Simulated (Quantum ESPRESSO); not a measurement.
Worked example: self-consistent single point of CaClF (P4/nmm, 6 atoms in the cell) in Quantum ESPRESSO.

Method of the run: PBEsol, GBRV 1.5 ultrasoft (PBESOL) pseudopotentials (plane waves; Quantum ESPRESSO).

The change in words: lattice scaled by 1.015. Reference geometry:
```
CELL_PARAMETERS angstrom
      3.89400     0.00000     0.00000
      0.00000     3.89400     0.00000
      0.00000     0.00000     6.81800
ATOMIC_POSITIONS crystal
  Ca 0.50000 0.00000 0.19620
  Ca 0.00000 0.50000 0.80380
  Cl 0.50000 0.00000 0.64320
  Cl 0.00000 0.50000 0.35680
  F  0.00000 0.00000 0.00000
  F  0.50000 0.50000 0.00000
```

Reference input (self-consistent single point, DFT, PBEsol, plane waves, GBRV 1.5 ultrasoft (PBESOL) pseudopotentials): ecutwfc = 40 Ry; ecutrho = 200 Ry; occupations = smearing; smearing = marzari-vanderbilt; degauss = 0.0099958 Ry; potentials = {Ca: ca_pbesol_v1.uspp.F.UPF, Cl: cl_pbesol_v1.4.uspp.F.UPF, F: f_pbesol_v1.4.uspp.F.UPF}; K_POINTS = automatic 9 9 5 0 0 0; conv_thr = 1e-09 Ry; mixing_beta = 0.7. This run's input differs from it in these lines:

```diff
@@ -37,5 +37,5 @@
 CELL_PARAMETERS angstrom
-   3.89400000     0.00000000     0.00000000
-   0.00000000     3.89400000     0.00000000
-   0.00000000     0.00000000     6.81800000
+   3.95241000     0.00000000     0.00000000
+   0.00000000     3.95241000     0.00000000
+   0.00000000     0.00000000     6.92027000
```

Log, with long lists cut:

```
     Self-consistent Calculation

     iteration #  1     ecut=    40.00 Ry     beta= 0.70

---- Real-time Memory Report at c_bands before calling an iterative solver
           158 MiB given to the printing process from OS
            96 MiB allocation reported by mallinfo(arena+hblkhd)
------------------

     Threshold (ethr) on eigenvalues was too large:
     Diagonalizing with lowered threshold

---- Real-time Memory Report at c_bands before calling an iterative solver
           229 MiB given to the printing process from OS
           122 MiB allocation reported by mallinfo(arena+hblkhd)
------------------

   [... lines left out ...]
           259 MiB given to the printing process from OS
           133 MiB allocation reported by mallinfo(arena+hblkhd)
------------------

     negative rho (up, down):  3.007E-02 0.000E+00

     total energy              =    -314.21142305 Ry
     estimated scf accuracy    <          1.0E-09 Ry

     iteration # 11     ecut=    40.00 Ry     beta= 0.70

---- Real-time Memory Report at c_bands before calling an iterative solver
           260 MiB given to the printing process from OS
           133 MiB allocation reported by mallinfo(arena+hblkhd)
------------------

     negative rho (up, down):  3.007E-02 0.000E+00
     End of self-consistent calculation

     the Fermi energy is     7.3659 ev

!    total energy              =    -314.21142305 Ry
     estimated scf accuracy    <          1.3E-10 Ry
     smearing contrib. (-TS)   =       0.00000000 Ry
     internal energy E=F+TS    =    -314.21142305 Ry

     convergence has been achieved in  11 iterations

     negative rho (up, down):  3.007E-02 0.000E+00

     Forces acting on atoms (cartesian axes, Ry/au):

     atom    1 type  1   force =     0.00000000    0.00000000   -0.01185445
     atom    2 type  1   force =     0.00000000    0.00000000    0.01185445
     atom    3 type  2   force =     0.00000000    0.00000000    0.00265977
     atom    4 type  2   force =     0.00000000    0.00000000   -0.00265977
     atom    5 type  3   force =     0.00000000    0.00000000    0.00000000
   [... lines left out ...]
     Total force =     0.017182     Total SCF correction =     0.000027
   [... lines left out ...]

     negative rho (up, down):  3.007E-02 0.000E+00
          total   stress  (Ry/bohr**3)                   (kbar)     P=      -46.35
  -0.00032015   0.00000000   0.00000000          -47.10        0.00        0.00
   0.00000000  -0.00032015   0.00000000            0.00      -47.10        0.00
   0.00000000   0.00000000  -0.00030499            0.00        0.00      -44.87

   JOB DONE.
```

The run converged in 11 iterations. Against the reference run the free energy goes up by 16.6 meV/atom, the pressure goes from -2.34 to -4.64 GPa, the largest force goes from 0.161 to 0.305 eV/Å and the gap on the mesh hardly changes (5.525 to 5.526 eV).

The starting cell comes from a database of published, mostly measured structures (it also holds non-ambient and calculated ones), without a prior relaxation at this level. For this run, on top of that: lattice scaled by 1.015.

Cost on one core of a shared machine: roughly 40 s.
